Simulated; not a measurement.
A 64-atom cell of Sb on the As site in zinc-blende InAs, charge 0, off equilibrium (a step of a relaxation). Computed with PBE, PAW (plane waves to 420 eV). 2×2×2 shifted k-points, no spin polarisation. The relaxation began from host sites, with small random moves. Other starts of this defect can end lower.

```
64
Lattice="12.371 0.000 0.000 0.000 0.000 -12.371 0.000 12.371 0.000" Properties=species:S:1:pos:R:3 pbc="T T T"
In    -0.002     0.008     0.005
In    -0.004     3.142    -3.059
In     3.066     3.044     0.022
In     3.084    -0.003    -3.094
Sb     1.526     4.689    -1.572
As     1.548     1.555    -4.641
As     4.635     1.546    -1.554
As     4.645     4.646    -4.638
In     0.044     6.211    -0.032
In     0.007     9.274    -3.095
In     3.101     9.281    -0.003
In     3.039     6.172    -3.116
As     1.550    10.817    -1.545
As     1.550     7.726    -4.645
As     4.642     7.741    -1.548
As     4.639    10.820    -4.646
In    -0.002    -0.004    -6.194
In    -0.002     3.097    -9.271
In     3.089     3.101    -6.187
In     3.085     0.002    -9.274
As     1.550     4.646    -7.737
As     1.550     1.554   -10.830
As     4.647     1.552    -7.732
As     4.631     4.636   -10.824
In    -0.001     6.191    -6.179
In    -0.001     9.270    -9.282
In     3.089     9.282    -6.178
In     3.102     6.184    -9.280
As     1.545    10.818    -7.737
As     1.545     7.733   -10.816
As     4.636     7.729    -7.724
As     4.643    10.831   -10.819
In     6.190    -0.005    -0.006
In     6.179     3.091    -3.087
In     9.281     3.087     0.006
In     9.274    -0.003    -3.100
As     7.739     4.642    -1.541
As     7.729     1.541    -4.632
As    10.830     1.547    -1.554
As    10.834     4.641    -4.641
In     6.187     6.177    -0.003
In     6.178     9.282    -3.096
In     9.275     9.284     0.006
In     9.287     6.185    -3.094
As     7.727    10.821    -1.540
As     7.738     7.725    -4.639
As    10.833     7.736    -1.549
As    10.830    10.832    -4.642
In     6.181     0.007    -6.183
In     6.181     3.087    -9.283
In     9.275     3.098    -6.180
In     9.272    -0.006    -9.277
As     7.729     4.643    -7.740
As     7.738     1.541   -10.821
As    10.832     1.546    -7.738
As    10.821     4.647   -10.828
In     6.194     6.183    -6.182
In     6.195     9.280    -9.278
In     9.279     9.272    -6.180
In     9.278     6.189    -9.270
As     7.733    10.830    -7.739
As     7.739     7.726   -10.826
As    10.829     7.733    -7.724
As    10.818    10.831   -10.827
```

### Question
Which atoms (counted from 1) feel the largest forces, and how much energy is released by the end of this relaxation?

### Answer

```csv
atom,Fx,Fy,Fz,size (eV/Å)
In12,1.30,0.96,-0.76,1.79
In9,-1.13,0.77,1.10,1.76
In2,-0.77,-1.09,-0.99,1.66
Sb5,0.54,-0.72,0.58,1.07
In3,0.66,-0.10,0.21,0.69
As22,-0.19,-0.19,0.23,0.36
```
Relaxation lowers the energy by 0.49 eV.
